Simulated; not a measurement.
Effect of 7 layers on Ge

The reference is Ge in the diamond structure (space group Fd-3m, No. 227; a = 5.6762 Å). Axes: x, y, z lie along the cube axes.

It is then changed as follows: a free-standing slab of 7 layers (14 atoms, 2 a layer) is cut normal to [110], with 15 Å of vacuum and the in-plane cell held at bulk.

All numbers come from DFT with PBEsol, PAW potentials and a 420 eV plane-wave cutoff, spin-orbit coupling left out. Γ-centred 12×8×1 mesh, Fermi–Dirac width 0.05 eV, for the changed cell.

- Shortest interatomic distance = 2.430 Å (base 2.458 Å)
- Band gap = zero (base zero)
- Excess energy per area of both faces (slab less bulk energy over the cell's area: twice a surface energy) = 2.8 J/m² (uncertain by up to 0.10 J/m²)
- Thickness between the outermost nuclei = 12.11 Å
- Change of the spacing d12 from its bulk value of 2.007 Å = -0.5 %
- Change of the spacing d23 from its bulk value of 2.007 Å = +1.4 %

Slab and bulk use different k-meshes, which limits the precision of the excess energy. The atoms were relaxed within the symmetry of the cut slab (Pmma), which keeps the two atoms of each surface layer at equal height. The surface chains therefore could not buckle, which would lower the energy and change the spacings and the levels near the Fermi energy. The zero gap of bulk Ge is a failure of PBEsol: real Ge is a semiconductor.
